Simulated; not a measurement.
Converging the plane-wave cutoff: Pt₃Ti (P4mm, 4 atoms in the cell)

```yaml
crystal:
  lattice:
    - [3.93960, 0.00000, 0.00000]
    - [0.00000, 3.93960, 0.00000]
    - [0.00000, 0.00000, 3.93960]
  atoms:
    - { symbol: Ti, position: [0.00000, 0.00000, 0.01269] }
    - { symbol: Pt, position: [0.00000, 0.50000, 0.50000] }
    - { symbol: Pt, position: [0.50000, 0.00000, 0.50000] }
    - { symbol: Pt, position: [0.50000, 0.50000, 0.00000] }
```

Method of the run: PBE (plane waves, PAW).

Base settings: basis.ecutwfc = 420 eV; kpoints.mp_grid.grid = 7 7 7; hamiltonian.xc = pbe; hamiltonian.pseudopotentials = {kind: paw} (the program's default PAW files); scf.occupations.method = gaussian; scf.occupations.width = 0.1 eV.

The second cell is the first with its lattice scaled by 0.98.

The mesh stays at the base's, so the ladder's end is converged at best in this setting alone.

The first pressure column holds the program's estimate of the finite-basis (Pulay) stress, which hides part of the cutoff error; the other is without it.

Only quantities that move along the ladder and can be compared are tabulated.

The count of work is k-points × plane waves × bands × iterations; it is no time. 

The starting cell has typed, rounded lattice constants, without a prior relaxation at this level. Its lattice was rescaled by up to half a per cent. One atom was moved a little off its site on purpose. Spin polarisation is off.

Steps (basis.ecutwfc): 145 eV; 170 eV; 190 eV; 210 eV; 230 eV; 250 eV; 295 eV; 335 eV; 380 eV; 420 eV; 460 eV; 505 eV; 565 eV; 630 eV; 735 eV; 840 eV; 1010 eV.

Problem. What is the coarsest basis.ecutwfc that holds the energy of the compressed cell less the first within 1 meV/atom of the last step, with all finer ones?

Solution. 335 eV, at 0.19 of the last step's count of work; the step before is off by 2.6 meV/atom.

Problem. What is the coarsest basis.ecutwfc that holds the pressure within 0.5 GPa of the last step, with all finer ones?

Solution. 335 eV, at 0.19 of the last step's count of work; the step before is off by 0.82 GPa.

Problem. What is the coarsest basis.ecutwfc that holds the free energy within 5 meV/atom of the last step, with all finer ones?

Solution. 380 eV, at 0.23 of the last step's count of work; the step before is off by 22 meV/atom.

```tsv
basis.ecutwfc	free energy less the last step's (meV/atom)	energy of the compressed cell less the first (meV/atom)	pressure (GPa)	pressure without the Pulay estimate (GPa)	largest difference of a force vector from the last step's (eV/Å)	count of work / last
145 eV	51705.45	-451.25	-93.05	-1610.63	2.352	0.094
170 eV	24806.42	-421.43	-66.23	-943.71	1.632	0.091
190 eV	13558.10	-205.46	-4.77	-595.20	0.708	0.096
210 eV	6697.45	87.54	20.64	-341.13	0.032	0.11
230 eV	3059.21	167.84	18.02	-182.06	0.314	0.12
250 eV	1334.11	91.37	5.95	-92.78	0.187	0.12
295 eV	175.47	51.66	0.79	-16.41	0.008	0.17
335 eV	22.25	53.82	1.53	-1.34	0.005	0.19
380 eV	3.25	54.41	1.63	1.46	0.000	0.23
420 eV	2.10	54.40	1.62	1.56	0.000	0.27
460 eV	1.18	54.31	1.61	1.54	0.000	0.30
505 eV	0.55	54.26	1.61	1.58	0.000	0.35
565 eV	0.31	54.26	1.61	1.60	0.000	0.42
630 eV	0.21	54.26	1.61	1.60	0.000	0.49
735 eV	0.11	54.25	1.60	1.60	0.000	0.62
840 eV	0.05	54.25	1.60	1.60	0.000	0.76
1010 eV	0.00	54.24	1.60	1.60	0.000	1.0
```

The energy difference between the two cells stays within 1 meV/atom of the last step's from 335 eV on, the total only from 505 eV on: much of the error is common to both cells and cancels.

At the lowest cutoff the pressure without the Pulay estimate lies 1610 GPa under the last step's, the usual sign of Pulay stress in an incomplete plane-wave basis.

Keys are those of the program.
